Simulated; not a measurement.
Y₂N (model structure, started from the Cu2Sb type, P4/mmm, No. 123, 6 atoms in the cell) was calculated with LDA (plane waves, PAW).

Excerpt of the program's output:

```
WARN the atoms were moved onto the symmetric positions of the space group found under crystal.symmetry.tolerance 1.0e-5 (fractional …
Relaxation: its limit of steps is 80 (relax.max_steps)
Crystal: 6 atoms, lattice volume = 114.709 Å³
Basis set: ecut = 520 eV, 3069 PW (Γ), exchange–correlation on 80×80×72 points (8 copies of the dense FFT grid, shifted against one another)
Bands: 33, of which v1, the nominal top of the filled ones, is band 27 counted from 1 (26 counted from 0)
Symmetry: 32 space group operations
Space group: P4/mmm (ITA 123), of the structure as read, at distance tolerance 4.9e-5 Å
k-points: 140 of 1152
Functional: x = slater, c = lda
SCF iter   1: F=—  HF=-15736.920444 eV  |F-HF|=—  |Δ(HF+E_count)|=         —  Δρ=7.54e-3  dr2=5.82e-2
SCF iter   2: F=—  HF=-15736.909569 eV  |F-HF|=—  |Δ(HF+E_count)|=   1.09e-2  Δρ=3.67e-3  dr2=9.22e-3
  ...
SCF 1 converged in 7 iterations: F = -15736.907771 eV  dr2 = 1.57e-8
Crystal: 6 atoms, lattice volume = 114.709 Å³
Initial density: handed on by an earlier stage of this run
SCF 2 converged in 5 iterations: F = -15736.907941 eV  dr2 = 5.85e-9
Crystal: 6 atoms, lattice volume = 114.709 Å³
SCF 3 converged in 4 iterations: F = -15736.907944 eV  dr2 = 2.18e-9
Crystal: 6 atoms, lattice volume = 114.709 Å³
SCF iter   4: F=—  HF=-15736.907944 eV  |F-HF|=—  |Δ(HF+E_count)|=  5.46e-11  Δρ=1.34e-7  dr2=1.10e-11
SCF iter   5: F=-15736.907944 eV  HF=-15736.907944 eV  |F-HF|=0.00e0  |Δ(HF+E_count)|=    0.00e0  Δρ=5.34e-8  dr2=2.00e-12
SCF 4 converged in 5 iterations: F = -15736.907944 eV  dr2 = 2.00e-12
SCF converged after 5 iterations
Free energy (F): -15736.907944 eV
Internal energy: -15736.861852 eV  (E = F + TS)
E sigma→0 (E₀):  -15736.884898 eV
Fermi energy:    12.037493 eV
--- Forces (eV/Å), atoms counted from 1 ---
  atom   1  Y     -0.00000000     0.00000000     0.00000000
  atom   2  Y     -0.00000000     0.00000000     0.00000000
  atom   3  Y      0.00000000     0.00000000     0.00000000
  atom   4  Y      0.00000000     0.00000000     0.00000000
  atom   5  N      0.00000000     0.00000000    -0.00000000
  atom   6  N      0.00000000     0.00000000    -0.00000000
--- Stress (GPa, compression-positive) ---
       -2.073371      -0.000000       0.000000
       -0.000000      -2.073371       0.000000
        0.000000       0.000000      -2.073931
  P = ⅓ Tr σ = -2.0736 GPa (-20.736 kbar)
```

Problem. Write an input file that could have produced this run (the log leaves some choices open).

Solution. Several could match; the one computed here: 
Input:
```yaml
crystal:
  lattice:
    - [4.9122263942, 0.0, 0.0]
    - [0.0, 4.9122263942, 0.0]
    - [0.0, 0.0, 4.753778971]
  atoms:
    - { symbol: Y, position: [0.0, 0.0, 0.0] }
    - { symbol: Y, position: [0.5, 0.5, 0.0] }
    - { symbol: Y, position: [0.5, 0.0, 0.5000059503] }
    - { symbol: Y, position: [0.0, 0.5, 0.4999940497] }
    - { symbol: N, position: [0.5, 0.0, 1.0000047434] }
    - { symbol: N, position: [0.0, 0.5, -0.0000047434] }
basis:
  ecutwfc: 520
  ecutrho_ratio: 4
  xc_grid: 2
kpoints:
  mp_grid: { grid: [12, 12, 8] }
hamiltonian:
  xc: lda
  dispersion: none
  pseudopotentials: { kind: paw }
scf:
  occupations: { method: fermi_dirac, width: 0.05 }
output:
  forces: true
  stress: true
  eigenvalues: true
relax:
  f_tol: 0.004
  escape_saddle: false
  max_steps: 80
  cell: { stress_tol: 0.02, fix: [volume] }
```

The cell is one volume of an energy–volume scan, off the minimum.

The PAW data were made under PBE.

Note: the relaxation could raise the start's symmetry but not lower it, so the cell can be a saddle point.

A model structure was made by putting elements into a prototype or built by hand; it is no filed structure, need not be a known phase, and can be a saddle point held by its symmetry.

The program is a quantum-chemistry and plane-wave code.
